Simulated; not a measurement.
A periodic cell of Al (fcc) whose third vector is tilted, so that it holds one planar fault; atoms relaxed along the normal.

```xyz
10
Lattice="4.0415 0.0000 0.0000 0.0000 2.8577 0.0000 0.0000 1.9052 14.2887" Properties=species:S:1:pos:R:3 pbc="T T T"
Al     0.0000     0.0000    13.4493
Al     2.0207     1.4289     0.8394
Al     0.0000     0.0000     2.1501
Al     2.0207     1.4289     3.6300
Al     0.0000     0.0000     5.0109
Al     2.0207     1.4289     6.4447
Al     0.0000     0.0000     7.8440
Al     2.0207     1.4289     9.2778
Al     0.0000     0.0000    10.6587
Al     2.0207     1.4289    12.1386
```

k-points: Γ-centred 10×14×3 mesh; occupations: Fermi-Dirac, 0.10 eV; spin polarisation not allowed. Scalar-relativistic, no spin-orbit coupling.

By how much is the crystal slipped, and what fault energy does PBE give against the unslipped cell?

On the {110} plane the upper crystal moved by 8/12 of 1/2<110>, a shift of (0.00, 1.91) Å; the fault energy is 366 mJ/m² at the held height of the stack.
